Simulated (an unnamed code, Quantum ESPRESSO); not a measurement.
A Quantum ESPRESSO input for a self-consistent single point of HfMg6Sn (Amm2, 8 atoms in the cell) (DFT, LDA (PZ), plane waves, GBRV 1.5 ultrasoft (LDA) pseudopotentials):

```fortran
&CONTROL
 calculation = 'scf'
 prefix = 'scf'
 outdir = './work'
 pseudo_dir = './'
 tprnfor = .true.
 tstress = .true.
/
&SYSTEM
 ibrav = 0
 nat = 8
 ntyp = 3
 ecutwfc = 40
 ecutrho = 320
 occupations = 'smearing'
 smearing = 'gauss'
 degauss = 0.0147
/
&ELECTRONS
 conv_thr = 1.0e-11
 mixing_beta = 0.5
/
ATOMIC_SPECIES
Mg    24.3050  mg_lda_v1.4.uspp.F.UPF
Hf   178.4900  hf_lda_v1.uspp.F.UPF
Sn   118.7100  sn_lda_v1.4.uspp.F.UPF
ATOMIC_POSITIONS {crystal}
Mg    0.5000000000    0.3326100000    0.8337500000
Mg    0.5000000000    0.8337500000    0.3326100000
Mg    0.5000000000    0.3329800000    0.3329800000
Mg    0.0000000000    0.1734000000    0.6639000000
Mg    0.0000000000    0.6639000000    0.1734000000
Mg    0.0000000000    0.1659900000    0.1659900000
Hf    0.0000000000    0.6691100000    0.6691100000
Sn    0.5000000000    0.8282600000    0.8282600000
K_POINTS {automatic}
4 3 3  0 0 0
CELL_PARAMETERS {bohr}
   9.4154092379     0.0000000000     0.0000000000
   0.0000000000     6.1520317446    10.4393951330
   0.0000000000    -6.1520317446    10.4393951330
```

**Question.** Translate this input to the unnamed code.

**Answer.** This is the input that was run; spellings and numerical settings could be chosen otherwise.

Unnamed-code input:
```yaml
crystal:
  lattice:
    - [4.982420, 0.000000, 0.000000]
    - [0.000000, 3.255515, 5.524290]
    - [0.000000, -3.255515, 5.524290]
  atoms:
    - { symbol: Mg, position: [0.500000, 0.332610, 0.833750] }
    - { symbol: Mg, position: [0.500000, 0.833750, 0.332610] }
    - { symbol: Mg, position: [0.500000, 0.332980, 0.332980] }
    - { symbol: Mg, position: [0.000000, 0.173400, 0.663900] }
    - { symbol: Mg, position: [0.000000, 0.663900, 0.173400] }
    - { symbol: Mg, position: [0.000000, 0.165990, 0.165990] }
    - { symbol: Hf, position: [0.000000, 0.669110, 0.669110] }
    - { symbol: Sn, position: [0.500000, 0.828260, 0.828260] }
kpoints:
  mp_grid:
    grid: [4, 3, 3]
hamiltonian:
  xc: lda
  pseudopotentials:
    paw: { folder: ./paw }
    kind: paw
scf:
  occupations:
    method: gaussian
    width: 0.2 eV
output:
  forces: true
  eigenvalues: true
  stress: true
```

Basis, cutoffs, solver keys and any potentials are the target program's own. This input uses DFT, LDA (PW92), plane waves, PAW files made with PBE. LDA parametrisations can differ slightly between programs.

The starting cell comes from a database of computed structures (which also holds hypothetical and non-ambient phases and stackings), without a prior relaxation at this level.
